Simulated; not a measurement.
Consider the following.

```xyz
4
Lattice="3.1606 0.0000 0.0000 1.5803 2.7372 0.0000 0.0000 0.0000 5.0542" Properties=species:S:1:pos:R:3 pbc="T T T"
Si     3.1606     1.8248     0.0088
Si     1.5803     0.9124     2.5359
C      3.1606     1.8248     3.1511
C      1.5803     0.9124     0.6240
```

This is wurtzite SiC stretched by 2.2% in the basal plane, with the cell height and atoms relaxed. No spin polarisation.

Method: PBE, spin-orbit coupling left out. k-mesh 12×12×7 (Γ-centred); smearing 0.05 eV (Fermi–Dirac).

Problem. Predict the gap character, smallest direct gap and band gap.

Solution. The gap character is indirect, Γ → M and the smallest direct gap comes out as 3.65 eV. The band gap is 2.45 eV. The conduction band at K is almost level with that at M (2.452 against 2.448 eV above the valence band top), so which of the two is the minimum is a near tie.

No symmetry-breaking start was tried, so stability is untested.
